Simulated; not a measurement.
```yaml
crystal:
  lattice:
    - [-6.06383, 6.06879, 6.06932]
    - [6.06545, -6.06769, 6.06984]
    - [6.06022, 6.06408, -6.06822]
  atoms:
    - { symbol: In, position: [0.99569, 0.25244, 0.75255] }
    - { symbol: In, position: [0.99133, 0.49771, 0.49371] }
    - { symbol: Al, position: [0.99430, 0.74288, 0.24279] }
    - { symbol: In, position: [0.25406, 0.00169, 0.75181] }
    - { symbol: In, position: [0.00035, 0.99814, 0.00219] }
    - { symbol: In, position: [0.25436, 0.24678, 0.49701] }
    - { symbol: In, position: [0.24611, 0.49802, 0.24761] }
    - { symbol: In, position: [0.50492, 0.75308, 0.75235] }
    - { symbol: In, position: [0.24547, 0.75214, 0.00212] }
    - { symbol: In, position: [0.49923, 0.00612, 0.50171] }
    - { symbol: Al, position: [0.50467, 0.25180, 0.25312] }
    - { symbol: Al, position: [0.74853, 0.49717, 0.75264] }
    - { symbol: In, position: [0.50901, 0.49782, 0.00246] }
    - { symbol: In, position: [0.75015, 0.74304, 0.49781] }
    - { symbol: In, position: [0.75076, 0.00320, 0.24796] }
    - { symbol: Al, position: [0.74991, 0.25705, 0.00294] }
    - { symbol: As, position: [0.25601, 0.50239, 0.00039] }
    - { symbol: As, position: [0.24748, 0.74632, 0.74791] }
    - { symbol: As, position: [0.23294, 0.98185, 0.48353] }
    - { symbol: As, position: [0.51351, 0.24925, 0.01484] }
    - { symbol: As, position: [0.26387, 0.24959, 0.24742] }
    - { symbol: As, position: [0.51222, 0.49939, 0.75031] }
    - { symbol: As, position: [0.50046, 0.75232, 0.49771] }
    - { symbol: As, position: [0.75370, 0.01909, 0.00063] }
    - { symbol: As, position: [0.50014, 0.01239, 0.25046] }
    - { symbol: As, position: [0.74647, 0.26235, 0.76411] }
    - { symbol: As, position: [0.73673, 0.48552, 0.50407] }
    - { symbol: As, position: [0.98342, 0.73583, 0.99758] }
    - { symbol: As, position: [0.76339, 0.75289, 0.25099] }
    - { symbol: As, position: [0.99996, 0.99944, 0.75033] }
    - { symbol: As, position: [0.00393, 0.25257, 0.50145] }
    - { symbol: As, position: [0.98692, 0.49974, 0.23748] }
```

The mixing enthalpy is taken against the end members in the zinc blende type, relaxed in the same cell and mesh.

These are PBE (plane waves to 420 eV, PAW) values and carry that method's errors. Scalar-relativistic, without spin–orbit coupling; PBE gaps are too small against experiment. Its k-point mesh 3×3×3, Fermi–Dirac width 0.01 eV.

### Question
Give the composition and order of this alloy cell, and its volume, bond lengths, mixing enthalpy and gap.

### Answer
A 32-atom cell of (Al,In)As started in the zinc blende structure, site fractions Al 0.250, In 0.750, short-range order -0.06 among the nearest mixed sites of the first mixed sublattice (0 is random, a negative value favours unlike neighbours), space group P1 at the end.
- volume per atom = 27.90 Å³
- As–In bonds (within 1.22 times the sum of covalent radii) = 2.669 Å on average, from 2.648 to 2.700 (48)
- Al–As bonds (within 1.22 times the sum of covalent radii) = 2.509 Å on average, from 2.483 to 2.531 (16)
- mixing enthalpy per site of the mixed sublattice = 20 meV
- departure of the mean lattice parameter from Vegard's line = under 0.15 %, inside the noise of the relaxations
- PBE gap over the mesh and listed points off it = closed or nearly so
